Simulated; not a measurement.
Consider HfO2 in the fluorite structure (space group Fm-3m, No. 225; a = 5.0438 Å). Axes: x, y, z lie along the cube axes.

All numbers come from plane-wave PAW DFT at the PBEsol level (unnamed code 420 eV), no spin-orbit coupling.

Base values:

| Quantity | Value |
|---|---|
| Band gap | 3.69 eV |
| Electron mass | 1.1 mₑ along k, 0.70 mₑ across (at X) |

Now apply this change: the cell is stretched by 1.00 % along z with no lateral relaxation; the atoms relax in the strained cell.

### Question
How does this affect the stress, band gap and electron mass?

### Answer
The stress (xx, yy, zz, yz, xz, xy; compression positive) amounts to (-1.04, -1.04, -5.63, 0.00, 0.00, 0.00) GPa; the band gap shrinks by 0.063 eV, from 3.69 eV to 3.62 eV; the electron mass goes from 1.1 mₑ along k, 0.70 mₑ across (at X) to 1.1 mₑ along k, 0.71 mₑ across (at X).

Spin-orbit coupling, missing from the scalar runs, can matter with Hf. Effective masses come from finite differences of ±0.01 Å⁻¹. Along k means along the line from Γ to the band edge. No phonon test of stability was made. This is not the structure that HfO2 has at room temperature and ambient pressure.
